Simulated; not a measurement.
Consider this model of amorphous Hf$_{27}$O$_{45}$N$_{6}$.

```
Hf9N2O15
1.0
    9.72397     0.15221     0.15390
    0.15221     9.87842    -0.09528
    0.15390    -0.09528    10.14333
Hf O N
27 45 6
Direct
  0.21956   0.29549   0.89868
  0.34706   0.90151   0.29129
  0.88286   0.16191   0.95977
  0.25749   0.10289   0.56723
  0.94488   0.60745   0.22647
  0.37096   0.77835   0.62904
  0.83976   0.51739   0.85047
  0.77853   0.43988   0.46051
  0.68764   0.73104   0.37274
  0.55984   0.17127   0.89543
  0.66473   0.79969   0.03983
  0.28981   0.54345   0.22023
  0.67160   0.42491   0.15754
  0.66704   0.06923   0.20272
  0.69624   0.87916   0.71794
  0.94986   0.98193   0.43266
  0.40277   0.26702   0.30677
  0.65349   0.17320   0.52701
  0.36708   0.91258   0.93123
  0.04369   0.91155   0.15000
  0.45296   0.56314   0.89144
  0.40041   0.39840   0.60162
  0.99174   0.28371   0.68574
  0.07269   0.27736   0.24515
  0.02814   0.93181   0.75877
  0.99836   0.66409   0.57976
  0.11741   0.64457   0.93417
  0.07506   0.44368   0.83337
  0.47160   0.43500   0.18074
  0.29122   0.71940   0.84445
  0.45722   0.07664   0.24595
  0.04734   0.08032   0.58691
  0.06445   0.14194   0.83298
  0.49192   0.86119   0.76697
  0.47442   0.72942   0.01893
  0.97416   0.09679   0.25374
  0.24324   0.94566   0.71697
  0.25870   0.93814   0.11265
  0.04242   0.26016   0.04911
  0.84156   0.00257   0.82211
  0.62180   0.09124   0.70623
  0.07013   0.86692   0.94947
  0.60165   0.86283   0.23509
  0.26275   0.30458   0.16482
  0.83019   0.96806   0.08463
  0.44605   0.57858   0.68977
  0.90106   0.48243   0.63803
  0.62284   0.54030   0.37681
  0.99340   0.69482   0.78006
  0.61797   0.37084   0.58838
  0.20954   0.18917   0.38529
  0.43531   0.35366   0.84529
  0.37419   0.93182   0.48929
  0.35148   0.12309   0.91081
  0.19702   0.68923   0.56477
  0.60721   0.78457   0.55372
  0.90782   0.81818   0.28112
  0.27480   0.50930   0.00101
  0.65012   0.50096   0.95826
  0.34610   0.44146   0.41941
  0.37198   0.70407   0.29610
  0.73912   0.02153   0.40307
  0.93207   0.56775   0.01898
  0.86231   0.39886   0.26114
  0.10321   0.48366   0.29494
  0.72706   0.72647   0.84758
  0.12263   0.69510   0.14212
  0.63063   0.25974   0.32259
  0.13832   0.91375   0.34663
  0.73468   0.63794   0.17213
  0.44217   0.19906   0.51170
  0.85828   0.24431   0.51969
  0.83193   0.30648   0.82780
  0.22839   0.28651   0.67671
  0.57078   0.98235   0.98356
  0.86870   0.62141   0.42508
  0.90200   0.85613   0.59487
  0.68689   0.22693   0.05708
```

Methods: PBE, scalar-relativistic without spin-orbit coupling; r2SCAN, scalar-relativistic without spin-orbit coupling. Neutral PBE cell, which sets geometry, pressure and energy: sampling: a 2×2×2 Γ-centred mesh; Fermi-Dirac width 0.02 eV; no spin polarisation.

It comes from a melt-quench run on a machine-learned potential (CHGNet), relaxed afterwards by DFT. O and N atoms were pushed apart during the dynamics, to hinder bonds among them. The hot cell started wider than the set density and was brought back towards it in steps. It is the lowest in DFT energy of 4 quenches. It is a model cell: composition and starting density were chosen by hand, and all elements were melted together. No dispersion term was used. The simulated quench is rapid and tends to freeze in more defects than a deposited or slowly cooled glass has. A cell of this size samples the disorder only roughly. The volume was held where the preparation left it and the shape relaxed.

Question: Give the pressure and the spacing of the highest filled and lowest empty levels.

Answer: 
```json
{
 "Pressure on a 2×2×2 Γ-centred mesh": "-0.27 GPa",
 "Largest force and stress component on that mesh (the relaxation ran on the zone centre alone)": "0.08 eV/Å and 0.3 GPa",
 "Gap on a 2×2×2 Γ-centred mesh (PBE)": "3.13 eV",
 "Gap at the zone centre (PBE)": "3.23 eV",
 "Gap at the zone centre (r2SCAN)": "3.60 eV",
 "Distance between the nearest levels spread over more than a fifth of the atoms or a third of the atoms of their main element (six at least) (PBE, zone centre)": "3.23 eV"
}
```

Question: At PBE and the zone centre, how localised are the states just below and above the Fermi level (participation number: the atoms over which a state spreads)?

Answer: The highest filled state is spread over 7.9 atoms' worth, largest on N73, with weights by element (charge in smoothed Voronoi cells) N 0.53, O 0.35, Hf 0.13. The lowest empty state is spread over 31.2 atoms' worth, largest on Hf20, with weights by element (charge in smoothed Voronoi cells) Hf 0.56, O 0.37, N 0.08.

Bonds are counted up to Hf-Hf 3.34 Å, Hf-O 2.64 Å, Hf-N 2.74 Å, O-O 1.58 Å, O-N 1.64 Å, N-N 1.70 Å. Two cations that share two anions don't count as bonded, nor two that share one unless they lie closer than Hf-Hf 3.25 Å.
